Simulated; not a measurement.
**What 3 layers does to SnO**

Take SnO (space group Cmce, No. 64, after relaxation; a = 4.509 Å, b = 5.163 Å, c = 12.144 Å; a layered orthorhombic structure, not the usual tetragonal litharge form) as the base.

Modification: a free-standing slab of 3 layers (12 atoms, 4 a layer) is cut normal to the stacking axis, with 15 Å of vacuum and the in-plane cell relaxed.

Level of theory: r2SCAN+rVV10 (PAW; 500 eV plane waves; spin-orbit coupling left out). k-mesh 10×10×1 (Γ-centred); smearing 0.05 eV (Fermi–Dirac), for the changed cell.

| quantity | base | changed | shift |
|---|---|---|---|
| shortest interatomic distance | 2.136 Å | 2.133 Å | -0.003 Å |
| band gap | 1.64 eV | 2.01 eV | +0.37 eV |
| gap character | – | indirect, Y₂–Γ (45 % along) → k = (0, 0.400, 0) in the run's primitive reciprocal basis | – |
| smallest direct gap | 2.05 eV | 2.25 eV | +0.20 eV |
| excess energy per area of both faces (slab less bulk energy over the cell's area: twice a surface energy) | – | 0.41 J/m² | – |
| thickness between the outermost nuclei | – | 14.94 Å | – |
| in-plane lattice parameter a of the primitive cell | 3.427 Å | 3.428 Å | +0.001 Å |

Slab and bulk share the same in-plane k-mesh; the bulk has 3 points along the stacking axis. Whether these cells are dynamically stable was not tested. Labels are those of the standard path for the cell's own space group.
